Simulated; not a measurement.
**Cost against accuracy: vacuum between outermost atoms (Å) for a (100) slab of KBr (cut from a parent of space group no. 225; 8 atoms in the cell)**

Cell: a = 4.5735 Å, b = 6.4678 Å, c = 23.8836 Å, α = 90.00°, β = 90.00°, γ = 135.00°.

Level of theory: PBE (plane waves, PAW).

Base settings: basis.ecutwfc = 420 eV; kpoints.mp_grid.grid = 5 5 1; hamiltonian.xc = pbe; hamiltonian.pseudopotentials = {kind: paw} (the program's default PAW files); scf.occupations.method = gaussian; scf.occupations.width = 0.272 eV.

Misses are taken against the tightest run, 28.0, which need not be fully converged itself. The energy is the free energy per atom.

The count of work is k-points × plane waves × bands × iterations; it is no time, and leaves out set-up, grids and terms that scale otherwise. 

The starting cell comes from a database of computed structures (which also holds hypothetical and non-ambient phases and stackings), without a prior relaxation at this level. The slab is cut from that crystal, and its faces are unrelaxed. Its lattice was rescaled in the plane by a random factor within 2.5 % of one. Spin polarisation is off, though cut faces can carry moments; a gap of a slab can lie between surface states.

The runs (vacuum between outermost atoms (Å)): 3.0 | 4.0 | 5.0 | 6.0 | 8.0 | 10.0 | 12.0 | 14.0 | 15.0 | 18.0 | 22.0 | 28.0.

### Question
Which is the coarsest setting among those run that, with all tighter ones, holds the energy within 5 meV/atom of the reference, and what does it save?

### Answer
6.0, off by 1.5 meV/atom; it needs 0.36 of the reference's count of work.

### Question
Which is the coarsest setting among those run that, with all tighter ones, holds the energy within 1 meV/atom of the reference, and what does it save?

### Answer
8.0, off by 0.08 meV/atom; it needs 0.41 of the reference's count of work.

### Question
What does the step from 4.0 to 22.0 buy?

### Answer
It takes the miss in the energy from 19 to 0.00 meV/atom, for 2.7 times the count of work.

```
vacuum between outermost atoms (Å)  energy less reference (meV/atom)  largest difference in the force on any atom (eV/Å)  gap on the mesh less reference (eV)  count of work / reference
----------------------------------  --------------------------------  --------------------------------------------------  -----------------------------------  -------------------------
3.0                                                            -9.45                                               0.544                                0.138                       0.29
4.0                                                           -19.32                                               0.127                               -0.079                       0.31
5.0                                                            -5.65                                               0.044                               -0.219                       0.34
6.0                                                            -1.46                                               0.011                               -0.254                       0.36
8.0                                                            -0.08                                               0.001                               -0.155                       0.41
10.0                                                            0.00                                               0.000                               -0.058                       0.45
12.0                                                            0.00                                               0.000                               -0.018                       0.49
14.0                                                            0.00                                               0.000                               -0.006                       0.63
15.0                                                            0.00                                               0.000                               -0.003                       0.65
18.0                                                            0.00                                               0.000                               -0.001                       0.74
22.0                                                            0.00                                               0.000                                0.000                       0.84
28.0                                                            0.00                                               0.000                                0.000                        1.0
```

Keys are those of the program.
